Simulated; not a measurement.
Calculations: PBEsol-D3(BJ) (plane waves to 420 eV, PAW, spin-orbit coupling left out).

One of the cells below gave these results:

| Quantity | Result |
|---|---|
| Pressure | 0.49 GPa |
| Band gap | 3.77 eV |
| Gap character | indirect, k = (0, 0.091, -0.273) in the run's primitive reciprocal basis → F |
| Smallest direct gap | 4.25 eV |
| Electron mass (principal values) | 0.32, 0.59, 0.86 mₑ |

Cell A:

```xyz
3
Lattice="3.4774 0.0000 0.0000 1.7387 3.0115 0.0000 1.7387 -1.0038 5.8724" Properties=species:S:1:pos:R:3 pbc="T T T"
Be     0.0000     0.0000     0.0000
Br     3.4774     0.0000     4.5267
Br     3.4774     2.0077     1.3457
```

Cell B:

```xyz
3
Lattice="3.4049 0.0000 0.0000 1.7024 2.9487 0.0000 1.7024 -0.9829 5.9176" Properties=species:S:1:pos:R:3 pbc="T T T"
Be     0.0000     0.0000     0.0000
Br     3.4049     0.0000     4.5572
Br     3.4049     1.9658     1.3604
```

Cell C:

```xyz
3
Lattice="1.7110 1.0145 5.9067 -1.7110 1.0145 5.9067 0.0000 -2.0290 5.9067" Properties=species:S:1:pos:R:3 pbc="T T T"
Be     0.0000     0.0000     0.0000
Br     0.0000     0.0243     4.5578
Br     0.0000    -0.0243    13.1624
```

**Question.** Which cell is it?

**Answer.** Cell B, BeBr2 in a hypothetical layered structure with six-coordinate Be (space group R-3m, No. 166); real BeBr2 forms chains of edge-sharing BeBr4 tetrahedra. All three cells are strained: B is compressed in the layer plane, A is stretched in it, and C is stretched along y only. The others: cell A has pressure -1.46 GPa and band gap 3.82 eV; cell C has pressure -1.23 GPa and band gap 3.78 eV.

Masses are band curvatures over ±0.01 Å⁻¹ around the edge. One number stands for values within 4 % of each other. No symmetry-breaking start was tried, so stability is untested. k-point labels follow each cell's own Brillouin zone.

The program is an electronic-structure code.
